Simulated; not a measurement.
Start of a relaxation of (InSb)7/(HgSe)7 zinc blende (110) superlattice on HgSe:

```yaml
crystal:
  lattice:
    - [4.42790, 0.00000, 0.00000]
    - [0.00000, 6.25722, 0.00000]
    - [0.00000, 0.00000, 32.46362]
  atoms:
    - { symbol: In, position: [0.00000, 0.00000, 0.00000] }
    - { symbol: Sb, position: [0.50000, 0.25000, 0.00000] }
    - { symbol: In, position: [0.50000, 0.50000, 0.07466] }
    - { symbol: Sb, position: [0.00000, 0.75000, 0.07466] }
    - { symbol: In, position: [0.00000, 0.00000, 0.14932] }
    - { symbol: Sb, position: [0.50000, 0.25000, 0.14932] }
    - { symbol: In, position: [0.50000, 0.50000, 0.22398] }
    - { symbol: Sb, position: [0.00000, 0.75000, 0.22398] }
    - { symbol: In, position: [0.00000, 0.00000, 0.29864] }
    - { symbol: Sb, position: [0.50000, 0.25000, 0.29864] }
    - { symbol: In, position: [0.50000, 0.50000, 0.37330] }
    - { symbol: Sb, position: [0.00000, 0.75000, 0.37330] }
    - { symbol: In, position: [0.00000, 0.00000, 0.44796] }
    - { symbol: Sb, position: [0.50000, 0.25000, 0.44796] }
    - { symbol: Hg, position: [0.50000, 0.50000, 0.51938] }
    - { symbol: Se, position: [0.00000, 0.75000, 0.51938] }
    - { symbol: Hg, position: [0.00000, 0.00000, 0.58758] }
    - { symbol: Se, position: [0.50000, 0.25000, 0.58758] }
    - { symbol: Hg, position: [0.50000, 0.50000, 0.65578] }
    - { symbol: Se, position: [0.00000, 0.75000, 0.65578] }
    - { symbol: Hg, position: [0.00000, 0.00000, 0.72398] }
    - { symbol: Se, position: [0.50000, 0.25000, 0.72398] }
    - { symbol: Hg, position: [0.50000, 0.50000, 0.79218] }
    - { symbol: Se, position: [0.00000, 0.75000, 0.79218] }
    - { symbol: Hg, position: [0.00000, 0.00000, 0.86037] }
    - { symbol: Se, position: [0.50000, 0.25000, 0.86037] }
    - { symbol: Hg, position: [0.50000, 0.50000, 0.92857] }
    - { symbol: Se, position: [0.00000, 0.75000, 0.92857] }
```

Level of theory: PBE (plane waves to 420 eV, PAW). Spin–orbit coupling is left out. Its k-point mesh 7×5×1, Fermi–Dirac width 0.01 eV.

Held fixed: cell quantities a, b, angles; free forces relaxed under 0.02 eV/Å.

Question: What does it relax into, and how much energy is released?

Answer: The energy falls by 0.486 eV, and the end has space group Pmm2, which the start had and the run cannot lower.

```yaml
crystal:
  lattice:
    - [4.42790, 0.00000, 0.00000]
    - [0.00000, 6.25722, 0.00000]
    - [0.00000, 0.00000, 32.66180]
  atoms:
    - { symbol: In, position: [0.00000, 0.97186, 0.99694] }
    - { symbol: Sb, position: [0.50000, 0.24175, 0.99908] }
    - { symbol: In, position: [0.50000, 0.46534, 0.07428] }
    - { symbol: Sb, position: [0.00000, 0.73785, 0.07248] }
    - { symbol: In, position: [0.00000, 0.96604, 0.14806] }
    - { symbol: Sb, position: [0.50000, 0.23734, 0.14925] }
    - { symbol: In, position: [0.50000, 0.46828, 0.22398] }
    - { symbol: Sb, position: [0.00000, 0.73963, 0.22398] }
    - { symbol: In, position: [0.00000, 0.96604, 0.29990] }
    - { symbol: Sb, position: [0.50000, 0.23734, 0.29871] }
    - { symbol: In, position: [0.50000, 0.46534, 0.37368] }
    - { symbol: Sb, position: [0.00000, 0.73785, 0.37547] }
    - { symbol: In, position: [0.00000, 0.97186, 0.45102] }
    - { symbol: Sb, position: [0.50000, 0.24175, 0.44888] }
    - { symbol: Hg, position: [0.50000, 0.50334, 0.51680] }
    - { symbol: Se, position: [0.00000, 0.76314, 0.52207] }
    - { symbol: Hg, position: [0.00000, 0.03214, 0.58919] }
    - { symbol: Se, position: [0.50000, 0.27788, 0.58842] }
    - { symbol: Hg, position: [0.50000, 0.52532, 0.65659] }
    - { symbol: Se, position: [0.00000, 0.77516, 0.65596] }
    - { symbol: Hg, position: [0.00000, 0.02330, 0.72398] }
    - { symbol: Se, position: [0.50000, 0.27446, 0.72398] }
    - { symbol: Hg, position: [0.50000, 0.52532, 0.79136] }
    - { symbol: Se, position: [0.00000, 0.77516, 0.79199] }
    - { symbol: Hg, position: [0.00000, 0.03214, 0.85876] }
    - { symbol: Se, position: [0.50000, 0.27788, 0.85953] }
    - { symbol: Hg, position: [0.50000, 0.50334, 0.93115] }
    - { symbol: Se, position: [0.00000, 0.76314, 0.92588] }
```
